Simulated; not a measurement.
(Mg,Zn,Cd)O: Cd$_{6}$Mg$_{3}$Zn$_{7}$O$_{16}$

A 32-atom cell of (Mg,Zn,Cd)O started in the rock salt structure, site fractions Mg 0.188, Zn 0.438, Cd 0.375, short-range order -0.02 in the first shell of the mixed sites (0 is random, a negative value favours unlike neighbours), space group P1 at the end.

Level of theory: PBE (plane waves to 420 eV, PAW). No spin–orbit coupling; PBE gaps are too small against experiment. Its k-point mesh 3×3×3, Fermi–Dirac width 0.01 eV.

```
Property                                                                                                                                                                                                                   Value
----------------------------------------------  --------------------------------------------------------------------------------------------------------------------------------------------------------------------------------
volume per atom                                                                                                                                                                                                         11.44 Å³
Cd–O bonds                                                                                                                                                                          2.350 Å on average, from 2.248 to 2.472 (36)
O–Zn bonds                                                                                                                                                                          2.152 Å on average, from 2.029 to 2.269 (34)
Mg–O bonds                                                                                                                                                                          2.174 Å on average, from 2.093 to 2.272 (18)
check of the structure type                     not passed: over a tenth of the atoms count other neighbours than the ideal type within 1.2 times their shortest bond (scaled by covalent radii), so no mixing enthalpy is given
PBE gap over the mesh and listed points off it                                                                                                                                                                           0.29 eV
```

```xyz
32
Lattice="-4.5524 4.4544 4.5424 4.5476 -4.4416 4.5248 4.5394 4.4288 -4.5295" Properties=species:S:1:pos:R:3 pbc="T T T"
Zn     4.5608     2.2383    -2.2536
Zn     4.4865    -0.0192     0.0157
Zn     4.5951    -2.2589     2.2470
Cd     2.2987     4.4243    -2.2792
Zn     0.1904    -0.0289     0.0630
Mg     2.3248     2.1707    -0.0528
Mg     2.2713    -0.0068     2.2307
Cd     4.5180     2.2243     2.2966
Cd     2.2644    -2.2091     4.4986
Cd    -0.0112     4.4852     0.0132
Cd     0.0436     2.2437     2.2976
Cd     2.3124     4.4331     2.2946
Mg     0.0472     0.0198     4.5274
Zn     2.2320     2.1995     4.7139
Zn    -2.2924     4.4878     2.3755
Zn    -2.1260     2.2637     4.5940
O      2.1791     0.1272     4.4004
O     -2.2765     2.3592     2.4401
O      2.3591     4.4302    -0.0107
O     -0.0049     2.1685     4.6290
O      2.2724     2.1027     2.0385
O      0.1317     0.0968     6.7029
O     -0.1947     6.8598     0.1191
O      2.3247    -0.0080     0.0292
O     -0.1558     4.5737     2.3310
O      2.2172    -2.1371     2.1179
O      6.5649    -0.1387    -0.0042
O      0.0586     2.0206    -0.1188
O      2.2380     2.1179    -2.1926
O      0.1188    -0.0752     2.2868
O      4.4593     2.2756    -0.1031
O      4.4086    -0.1421     2.2051
```
